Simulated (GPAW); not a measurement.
**A short convergence ladder for Au (Fm-3m, 1 atom in the cell)**

```
CELL_PARAMETERS angstrom
      0.00000     2.03388     2.03388
      2.03388     0.00000     2.03388
      2.03388     2.03388     0.00000
ATOMIC_POSITIONS crystal
  Au 0.00000 0.00000 0.00000
```

Base method: PBEsol, GPAW PAW datasets PBEsol (made by gpaw-setup) (plane waves; GPAW).

Base settings: mode = pw; ecut = 550 eV; xc = PBEsol; kpts = 7 7 7; mesh shift (steps) = 0 0 0; occupations.name = fermi-dirac; occupations.width = 0.1 eV; nbands = -5; symmetry.symmorphic = false; symmetry.tolerance = 0.0005.

**The relaxed cell against the cutoff**

In this ladder: convergence.density = 1e-05 e/electron; optimizer = BFGS; fmax = 0.03 eV/Å.

The mesh stays at the base's, so the ladder's end is converged at best in this setting alone.

Only quantities that move along the ladder and can be compared are tabulated.

```tsv
ecut	relaxed volume (Å³/atom)	relaxation steps
275 eV	16.750	1
330 eV	17.182	2
385 eV	17.242	2
470 eV	17.176	2
550 eV	17.253	2
660 eV	17.226	2
825 eV	17.232	2
1100 eV	17.258	2
```

Coarsest ecut that holds the relaxed volume within 0.035 Å³/atom: not settled: the last two steps still differ by 0.026 Å³/atom, over half the tolerance, so the ladder does not show it. Each relaxation stops after one or two steps at a loose fmax, so the small, uneven differences between the higher cutoffs may come from where it stops as much as from the cutoff.

At the lowest cutoff the cell relaxes to a volume 2.9 % smaller than at the highest.

On the base run: the starting cell has typed, rounded lattice constants, without a prior relaxation at this level. Its lattice was rescaled by up to half a per cent.
